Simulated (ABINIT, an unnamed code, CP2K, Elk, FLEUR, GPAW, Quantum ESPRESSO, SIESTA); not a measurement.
## One structure in several programs: K₂S (Fm-3m, 3 atoms in the cell)

Self-consistent single point.

```yaml
crystal:
  lattice:
    - [0.00000, 3.79850, 3.79850]
    - [3.79850, 0.00000, 3.79850]
    - [3.79850, 3.79850, 0.00000]
  atoms:
    - { symbol: K, position: [0.75000, 0.75000, 0.75000] }
    - { symbol: K, position: [0.25000, 0.25000, 0.25000] }
    - { symbol: S, position: [0.00000, 0.00000, 0.00000] }
```

All programs got the same cell, k-point mesh and kind of occupations (in the unnamed code's words: kpoints.mp_grid.grid = 5 5 5; scf.occupations.method = fermi_dirac; scf.occupations.width = 0.01 eV); potentials, basis and cutoffs are each program's usual ones.

| code | model | pressure (GPa) | gap on the mesh (eV) | k-points | cutoff |
|---|---|---|---|---|---|
| CP2K | PBE, GPW, DZVP-MOLOPT-SR-GTH basis, GTH-PBE potentials (GTH_POTENTIALS) | -0.85 | 2.230 | 63 | grid 500 Ry |
| ABINIT | PBE, PAW (JTH v2.0 PBE PAW) | -0.84 | 2.192 | 10 | 21 Ha |
| SIESTA | GGA PBE, numerical atomic orbitals DZP, PseudoDojo PBE standard norm-conserving potentials (rewritten from UPF to PSML) | -1.35 | 1.876 | 63 | grid 300 Ry |
| Elk | PBE, all-electron FP-LAPW, Elk's shipped species files, APW+lo basis with extra local orbitals | – | 2.199 | 10 | rgkmax 7.5 |
| GPAW | PBE, GPAW PAW datasets PBE (gpaw-data 1.0.1) | -0.90 | 2.194 | 10 | 600 eV |
| unnamed code | PBE, PAW files | -0.87 | 2.193 | 10 | default |
| Quantum ESPRESSO | PBE, PSlibrary PAW (PBE) pseudopotentials | -0.98 | 2.194 | 10 | 50 Ry |
| FLEUR | PBE, all-electron FLAPW (FLEUR), scalar-relativistic valence | – | 2.212 | 10 | Kmax 3.8 1/bohr |

A dash marks a value that a program does not give, or that is left out as unsure.

Gaps are read on the mesh. Another mesh or the band path gives a smaller gap, so these values are not converged in the mesh.

The spread over the programs that give each value: pressure within 0.51 GPa; gap on the mesh within 0.354 eV.

The starting cell comes from a database of computed structures (which also holds hypothetical and non-ambient phases and stackings), without a prior relaxation at this level. Its lattice was rescaled by a random factor within 2.5 % of one.

Q: Why do the programs differ, and what cannot be compared?

A: Differences of this kind can come from the potentials, where these differ, and from what each basis and cutoff leave unconverged. The zero of total energies and Fermi levels follows the potentials and each program's conventions, so they are not compared here. CP2K and SIESTA use small atom-centred bases, whose incompleteness enters pressures, forces and empty levels differently from a plane-wave cutoff. Elk and FLEUR treat all electrons, but the usual bases taken here (sphere radii, linearisation, local orbitals, empty states) were not tested for convergence, so the values are no reference for the others. The unnamed code's pressure is given at a fixed set of plane waves, as the other plane-wave codes print theirs. The programs reduce the same mesh by symmetry to different extents, which changes the work and not the result. In the gap, SIESTA (by 0.318) lies more than 0.12 eV from the median of the plane-wave programs.

The unnamed code is a program for electronic structure.

Keys are those of the unnamed code.
